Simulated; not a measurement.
**Response to strain in SiO2**

Base system: SiO$_{2}$ in the rutile structure (space group P4_2/mnm, No. 136; a = 4.1945 Å, c = 2.6785 Å). Axes: x, y, z lie along a, b, c of the conventional cell.

Strains are applied to the cell and any free atomic positions relax; under biaxial strain the out-of-plane vector relaxes too.

Level of theory: PBEsol, PAW, 420 eV (no spin-orbit coupling).

```json
[
 {"biaxial strain, plane normal [001], relaxed out of plane (%)": "0", "band gap (eV)": "5.35"},
 {"biaxial strain, plane normal [001], relaxed out of plane (%)": "0.6", "band gap (eV)": "5.26"},
 {"biaxial strain, plane normal [001], relaxed out of plane (%)": "1.2", "band gap (eV)": "?"},
 {"biaxial strain, plane normal [001], relaxed out of plane (%)": "1.8", "band gap (eV)": "5.08"},
 {"biaxial strain, plane normal [001], relaxed out of plane (%)": "2.4", "band gap (eV)": "5.00"},
 {"biaxial strain, plane normal [001], relaxed out of plane (%)": "3", "band gap (eV)": "4.92"}
]
```

Question: Fit E_g = E₀ + Dε (ε in %) to the rows shown and predict the withheld row.

Answer: Least squares on the printed values gives E₀ = 5.35 eV, D = -144 meV per % of strain (largest residual 0.01 eV); this predicts 5.17 eV, and the run gives 5.17 eV, in agreement.

No phonon test of stability was made.
